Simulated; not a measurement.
ZrB2, point defects

The parent structure is a 12-atom supercell of ZrB2 (space group P6/mmm, No. 191) at its relaxed geometry.

```yaml
crystal:
  lattice:
    - [6.33540, 0.00000, 0.00000]
    - [-3.16770, 5.48662, 0.00000]
    - [3.16770, 5.48662, 3.55026]
  atoms:
    - { symbol: Zr, position: [0.00000, 0.00000, 0.00000] }
    - { symbol: Zr, position: [0.00000, 0.50000, 0.00000] }
    - { symbol: Zr, position: [0.50000, 0.00000, 0.00000] }
    - { symbol: Zr, position: [0.50000, 0.50000, 0.00000] }
    - { symbol: B, position: [0.66667, 0.83333, 0.50000] }
    - { symbol: B, position: [0.66667, 0.33333, 0.50000] }
    - { symbol: B, position: [0.16667, 0.83333, 0.50000] }
    - { symbol: B, position: [0.16667, 0.33333, 0.50000] }
    - { symbol: B, position: [0.83333, 0.66667, 0.50000] }
    - { symbol: B, position: [0.83333, 0.16667, 0.50000] }
    - { symbol: B, position: [0.33333, 0.66667, 0.50000] }
    - { symbol: B, position: [0.33333, 0.16667, 0.50000] }
```

One neutral defect a cell, atoms relaxed at fixed cell. Arrangements A and B of a defect are the same substitution on the same site, relaxed from different starting positions.

The values are results of an electronic-structure code, r2SCAN, PAW, cutoff 500 eV, without spin-orbit coupling, not measurements.

```tsv
variant	pressure	largest displacement of a host atom from its site in the perfect cell
perfect supercell	0.0 GPa	–
Al on a Zr site (arrangement A)	-8.9 GPa	0.02 Å
Hg on a B site (arrangement B)	40.2 GPa	0.22 Å
Hg on a B site, symmetric start (arrangement A)	40.3 GPa	0.22 Å
Al on a Zr site (arrangement B)	-8.9 GPa	0.02 Å
Sr on a Zr site	…	…
```

Complete the table.


- Sr on a Zr site, pressure: 19.0 GPa
- Sr on a Zr site, largest displacement of a host atom from its site in the perfect cell: 0.07 Å

The cell is small, so the values are those of an ordered compound at a high defect concentration; dilute-limit values will differ. Defects with a symmetric start kept the site's symmetry and may sit on a saddle; the others started slightly shaken. The final runs are not spin-polarised.
